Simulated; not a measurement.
Response to strain in Si

The parent structure is Si in the diamond structure (space group Fd-3m, No. 227; a = 5.4338 Å). Axes: x, y, z lie along the cube axes.

Strains are applied to the cell and any free atomic positions relax; under biaxial strain the out-of-plane vector relaxes too.

The values are results of PBEsol, no spin-orbit coupling, not measurements.

Candidates:
(a) biaxial strain +1.00 %, plane normal [001], relaxed out of plane
(b) biaxial strain +0.50 %, plane normal [001], relaxed out of plane
(c) biaxial strain −2.50 %, plane normal [001], relaxed out of plane

Notes on the quantities. energy relative to the base: free energy F.

Order them by energy relative to the base, lowest first.

(b) biaxial strain +0.50 %, plane normal [001], relaxed out of plane (+0.5 meV/atom), (a) biaxial strain +1.00 %, plane normal [001], relaxed out of plane (+2.1 meV/atom), (c) biaxial strain −2.50 %, plane normal [001], relaxed out of plane (+14 meV/atom)

Stability against distortions was not tested.
